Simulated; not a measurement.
Input and output of a zone-centre phonon calculation for Ca3AsP (Pm-3m, 5 atoms in the cell).

Computed with LDA (PW92), PAW files made with PBE (plane waves).

```yaml
crystal:
  lattice:
    - [5.42485, 0.00000, 0.00000]
    - [0.00000, 5.42485, 0.00000]
    - [0.00000, 0.00000, 5.42485]
  atoms:
    - { symbol: Ca, position: [0.00000, 0.50000, 0.50000] }
    - { symbol: Ca, position: [0.50000, 0.00000, 0.50000] }
    - { symbol: Ca, position: [0.50000, 0.50000, 0.00000] }
    - { symbol: P, position: [0.00000, 0.00000, 0.00000] }
    - { symbol: As, position: [0.50000, 0.50000, 0.50000] }
```

Reference input (self-consistent single point, DFT, PBEsol, plane waves, PAW files made with PBE): kpoints.mp_grid.grid = 4 4 4; hamiltonian.xc = pbesol; hamiltonian.pseudopotentials = {kind: paw} (the program's default PAW files); scf.occupations.method = gaussian; scf.occupations.width = 0.05 eV. This run's input differs from it in these lines:

Input:
```diff
@@ -15,3 +15,3 @@
 hamiltonian:
-  xc: pbesol
+  xc: lda
   pseudopotentials:
@@ -23,6 +23,4 @@
     width: 0.05
-output:
-  forces: true
-  eigenvalues: true
-  stress: true
+phonons:
+  method: dfpt
```

Output, abridged:

```
SCF iter   1: F=—  HF=-10821.822115 eV  |F-HF|=—  |Δ(HF+E_count)|=         —  Δρ=3.74e-2  dr2=3.25e0  ethr=3.10e-3  ⟨swp⟩=12.5  Hψ=4822  notcnv=0
all-band conjugate gradients solve this SCF's bands
preconditioner: auto → Resta (q_TF=auto, 2.248 Å⁻¹)
SCF iter   2: F=—  HF=-10820.936110 eV  |F-HF|=—  |Δ(HF+E_count)|=   8.86e-1  Δρ=1.76e-2  dr2=6.28e-1  ethr=3.10e-3  ⟨swp⟩=4.3  Hψ=2021  notcnv=0  defer=23
   [... lines left out ...]
SCF iter   9: F=—  HF=-10820.716951 eV  |F-HF|=—  |Δ(HF+E_count)|=   8.51e-8  Δρ=2.97e-6  dr2=1.92e-8  ethr=3.09e-9  ⟨swp⟩=2.0  Hψ=1370  notcnv=0  defer=23
SCF iter  10: F=—  HF=-10820.716951 eV  |F-HF|=—  |Δ(HF+E_count)|=   7.14e-9  Δρ=5.40e-7  dr2=1.27e-9  ethr=3.85e-11  ⟨swp⟩=2.1  Hψ=961  notcnv=0  defer=23
SCF iter  11: F=—  HF=-10820.716951 eV  |F-HF|=—  |Δ(HF+E_count)|=  1.67e-10  Δρ=1.08e-7  dr2=1.87e-11  ethr=2.53e-12  ⟨swp⟩=2.5  Hψ=1443  notcnv=0  defer=23
SCF iter  12: F=-10820.716951 eV  HF=-10820.716951 eV  |F-HF|=3.64e-12  |Δ(HF+E_count)|=  5.46e-12  Δρ=2.03e-8  dr2=7.00e-13  ethr=1.00e-12  ⟨swp⟩=14.8  Hψ=4849  notcnv=0
SCF 1 converged in 12 iterations: F = -10820.716951 eV  dr2 = 7.00e-13
DFPT response loops at Γ: preconditioner auto → Kerker (q_TF=auto, 2.248 Å⁻¹) (partly filled bands, converged f_vac=0.000) …
Free energy (F): -10820.716951 eV
Internal energy: -10820.715593 eV  (E = F + TS)
E sigma→0 (E₀):  -10820.716272 eV
Entropy (-TS):   -0.001359 eV (-0.272 meV/atom)
Fermi energy:    5.269055 eV
--- Phonons (Γ-DFPT): 4 representative perturbations + reference, on 27 of 64 k-points (Σ response iterations 12) ---
  k mesh reduced under 8 symmetry operations, with k and −k counted as one. Each operation leaves every solved displacement unchanged or reverses it
  ASR residual: 1.309e-5 → 0.000e0 eV/Å²; symmetrization residual: 2.067e-6 eV/Å²
  ASR residual per site (eV/Å²): 8.80e-7 8.80e-7 8.80e-7 1.31e-5 9.95e-6
  Γ frequencies (cm⁻¹): -139.12 -139.12 -139.12 -56.01 -56.01 -56.01 0.00 0.00 0.00 118.01 118.01 118.01 307.63 307.63 307.63
  non-analytic LO–TO correction: not included (Born effective charges unavailable; polar crystals: no LO–TO splitting at Γ)
```

The run converged in 12 iterations. 

Summary of the result:
- Free energy E − TS (on the zero of these files) = -10820.7170 eV
- Fermi level (on the code's own zero) = 5.27 eV
- Zone-centre frequencies (cm⁻¹; negative means imaginary) = -139, -139, -139, -56, -56, -56, 0, 0, 0, 118, 118, 118, 308, 308, 308

The starting cell comes from a database of computed structures (which also holds hypothetical and non-ambient phases and stackings), without a prior relaxation at this level.

Cost on one core of a shared machine: roughly 70 s.
